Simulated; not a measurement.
Starting structure for a constructed model of the (111) surface of fcc Rh, (√3x√3)R30° layer of Y, one a cell, in the other hollow (bottom of the slab: a bare face, its two planes held).

```yaml
crystal:
  lattice:
    - [4.06233, 2.34539, 0.00000]
    - [-4.06233, 2.34539, 0.00000]
    - [0.00000, 0.00000, 30.50000]
  atoms:
    - { symbol: Rh, position: [0.00000, 0.66667, 0.26852] }
    - { symbol: Rh, position: [0.33333, 0.33333, 0.26852] }
    - { symbol: Rh, position: [0.66667, 0.00000, 0.26852] }
    - { symbol: Rh, position: [0.00000, 0.33333, 0.34102] }
    - { symbol: Rh, position: [0.33333, 0.00000, 0.34102] }
    - { symbol: Rh, position: [0.66667, 0.66667, 0.34102] }
    - { symbol: Rh, position: [0.00000, 0.00000, 0.41352] }
    - { symbol: Rh, position: [0.33333, 0.66667, 0.41352] }
    - { symbol: Rh, position: [0.66667, 0.33333, 0.41352] }
    - { symbol: Rh, position: [0.00000, 0.66667, 0.48602] }
    - { symbol: Rh, position: [0.33333, 0.33333, 0.48602] }
    - { symbol: Rh, position: [0.66667, 0.00000, 0.48602] }
    - { symbol: Rh, position: [0.00000, 0.33333, 0.55852] }
    - { symbol: Rh, position: [0.33333, 0.00000, 0.55852] }
    - { symbol: Rh, position: [0.66667, 0.66667, 0.55852] }
    - { symbol: Rh, position: [0.00000, 0.00000, 0.63102] }
    - { symbol: Rh, position: [0.33333, 0.66667, 0.63102] }
    - { symbol: Rh, position: [0.66667, 0.33333, 0.63102] }
    - { symbol: Y, position: [0.00000, 0.33333, 0.73148] }
```

These are PBE (plane waves to 420 eV, PAW) values and carry that method's errors.

Model: 19-atom slab, 14.1 Å thick at the start, 9x9x1 mesh, Fermi-Dirac 0.1 eV, dipole correction, 6 atoms held, the rest relaxed; held to the start's symmetry, so lower structures may exist; no spin, no spin-orbit, no U. Held atoms (counted from 1): 1, 2, 3, 4, 5, 6.

Q: Which atoms move most when this structure relaxes, how far, and what energy is gained?

A: the energy falls by 2.12 eV; 3 Rh–Y bonds formed. In PBE it is, or lies within 0.01 eV a 1x1 cell of, the lowest of the 2 structures of its composition computed so far; larger cells were not tried. Moves over a fifth of the largest (Å, atoms counted from 1):

| atom | Δx | Δy | Δz |
|---|---|---|---|
| Y19 | 0.00 | 0.00 | -1.02 |

Path of the relaxation:

| step | E − E_final (eV) | largest force component (eV/Å) |
|---|---|---|
| 1 | 2.116 | 2.380 |
| 2 | 1.558 | 2.586 |
| 4 | 0.459 | 2.132 |
| 5 | 0.117 | 0.863 |
| 6 | 0.033 | 0.512 |
| 7 | 0.018 | 0.318 |
| 9 | 0.000 | 0.005 |
| 10 | 0.000 | 0.004 |
